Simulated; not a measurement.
A structure of (AlN)12/(GaN)4 zinc blende (001) superlattice on AlN (AlN and GaN held in this type, which need not be the stable form) off equilibrium:

```yaml
crystal:
  lattice:
    - [3.11347, 0.00000, 0.00000]
    - [0.00000, 3.11347, 0.00000]
    - [0.00000, 0.00000, 35.73499]
  atoms:
    - { symbol: Al, position: [0.00000, 0.00000, 0.00000] }
    - { symbol: N, position: [0.50000, 0.00000, 0.03080] }
    - { symbol: Al, position: [0.50000, 0.50000, 0.06161] }
    - { symbol: N, position: [0.00000, 0.50000, 0.09241] }
    - { symbol: Al, position: [0.00000, 0.00000, 0.12321] }
    - { symbol: N, position: [0.50000, 0.00000, 0.15402] }
    - { symbol: Al, position: [0.50000, 0.50000, 0.18482] }
    - { symbol: N, position: [0.00000, 0.50000, 0.21563] }
    - { symbol: Al, position: [0.00000, 0.00000, 0.24643] }
    - { symbol: N, position: [0.50000, 0.00000, 0.27723] }
    - { symbol: Al, position: [0.50000, 0.50000, 0.30804] }
    - { symbol: N, position: [0.00000, 0.50000, 0.33884] }
    - { symbol: Al, position: [0.00000, 0.00000, 0.36964] }
    - { symbol: N, position: [0.50000, 0.00000, 0.40045] }
    - { symbol: Al, position: [0.50000, 0.50000, 0.43125] }
    - { symbol: N, position: [0.00000, 0.50000, 0.46206] }
    - { symbol: Al, position: [0.00000, 0.00000, 0.49286] }
    - { symbol: N, position: [0.50000, 0.00000, 0.52366] }
    - { symbol: Al, position: [0.50000, 0.50000, 0.55447] }
    - { symbol: N, position: [0.00000, 0.50000, 0.58527] }
    - { symbol: Al, position: [0.00000, 0.00000, 0.61607] }
    - { symbol: N, position: [0.50000, 0.00000, 0.64688] }
    - { symbol: Al, position: [0.50000, 0.50000, 0.67768] }
    - { symbol: N, position: [0.00000, 0.50000, 0.70848] }
    - { symbol: Ga, position: [0.00000, 0.00000, 0.74107] }
    - { symbol: N, position: [0.50000, 0.00000, 0.77366] }
    - { symbol: Ga, position: [0.50000, 0.50000, 0.80625] }
    - { symbol: N, position: [0.00000, 0.50000, 0.83884] }
    - { symbol: Ga, position: [0.00000, 0.00000, 0.87143] }
    - { symbol: N, position: [0.50000, 0.00000, 0.90402] }
    - { symbol: Ga, position: [0.50000, 0.50000, 0.93661] }
    - { symbol: N, position: [0.00000, 0.50000, 0.96920] }
```

Calculation: PBE (plane waves to 420 eV, PAW). No spin–orbit coupling. Its k-point mesh 8×8×1, Fermi–Dirac width 0.01 eV.

Problem. What forces act on the atoms (eV/Å, in the order given), and what is the pressure?

Solution. 
```tsv
atom	Fx	Fy	Fz
Al1	0.000	0.000	-0.142
N2	0.000	0.000	-0.022
Al3	0.000	0.000	-0.001
N4	0.000	0.000	0.000
Al5	0.000	0.000	0.000
N6	0.000	0.000	0.000
Al7	0.000	0.000	0.000
N8	0.000	0.000	0.000
Al9	0.000	0.000	0.000
N10	0.000	0.000	0.000
Al11	0.000	0.000	0.000
N12	0.000	0.000	0.000
Al13	0.000	0.000	0.000
N14	0.000	0.000	0.000
Al15	0.000	0.000	0.000
N16	0.000	0.000	0.000
Al17	0.000	0.000	0.000
N18	0.000	0.000	0.000
Al19	0.000	0.000	0.000
N20	0.000	0.000	0.000
Al21	0.000	0.000	0.001
N22	0.000	0.000	0.022
Al23	0.000	0.000	0.142
N24	0.000	0.000	-0.429
Ga25	0.000	0.000	0.102
N26	0.000	0.000	0.023
Ga27	0.000	0.000	-0.002
N28	0.000	0.000	0.000
Ga29	0.000	0.000	0.002
N30	0.000	0.000	-0.023
Ga31	0.000	0.000	-0.102
N32	0.000	0.000	0.429
```

Pressure: 1.96 GPa.
